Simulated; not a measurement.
## A computed series for TiO2: response to strain

Take TiO$_{2}$ in the rutile structure (space group P4_2/mnm, No. 136; a = 4.643 Å, c = 2.964 Å) as the base. Axes: x, y, z lie along a, b, c of the conventional cell.

Strains are applied to the cell and any free atomic positions relax.

Level of theory: PBE (PAW; 420 eV plane waves; no spin-orbit coupling).

Candidates:
(a) uniaxial strain ε_zz = −3.00 %
(b) uniaxial strain ε_zz = −1.20 %
(c) uniaxial strain ε_zz = −0.60 %

Notes on the quantities. energy relative to the base: free energy F.

Q: Order them by energy relative to the base, lowest first.

A: (c) uniaxial strain ε_zz = −0.60 % (+0.6 meV/atom), (b) uniaxial strain ε_zz = −1.20 % (+2.3 meV/atom), (a) uniaxial strain ε_zz = −3.00 % (+15 meV/atom)

Whether these cells are dynamically stable was not tested. The final runs are not spin-polarised.
